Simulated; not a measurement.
F on the 1x1 (001) surface of TiAl3 (cut with top plane 2 Al), one in a 2x2 cell: adsorption energies (eV for each) against ½ F2(g) (plane waves, PAW). Structures relaxed with PBE; the other functionals are single points on them, with slab and gas at the same level. No dispersion, zero-point or thermal terms. Rows are starts at which the adsorbate stayed; left out, since it moved away, changed or didn't bind there, or the run didn't converge: hollow Al-Al-Al-Al over Al at depth 2.1 Å; hollow Al-Al-Al-Al over Ti at depth 2.0 Å.

Slab: 41 atoms, 8.4 Å thick at the start under the adsorbate (thin: gaps and levels are the slab's own); k 4x4x1, smearing 0.1 eV, dipole-corrected; 16 atoms held, the rest relaxed; each run with such symmetry as its start has; no spin, no spin-orbit, no U, no dispersion correction.

```json
[
 {"site": "top Al", "PBE": "-4.12", "RPBE": "[?]", "r2SCAN": "-4.38"},
 {"site": "bridge Al-Al (span 2.7 Å)", "PBE": "-4.19", "RPBE": "[?]", "r2SCAN": "-4.48"}
]
```

Question: Some entries are withheld; supply them.

Answer: 
- top Al, RPBE: -4.01
- bridge Al-Al (span 2.7 Å), RPBE: -4.02

RPBE moves the energies by 0.14 eV on average against PBE and the two lowest sites lie within 0.02 eV at one of the levels. r2SCAN moves the energies by -0.27 eV on average against PBE and puts 'bridge Al-Al (span 2.7 Å)' lowest, as PBE does.

The program is a quantum-chemistry and plane-wave code.
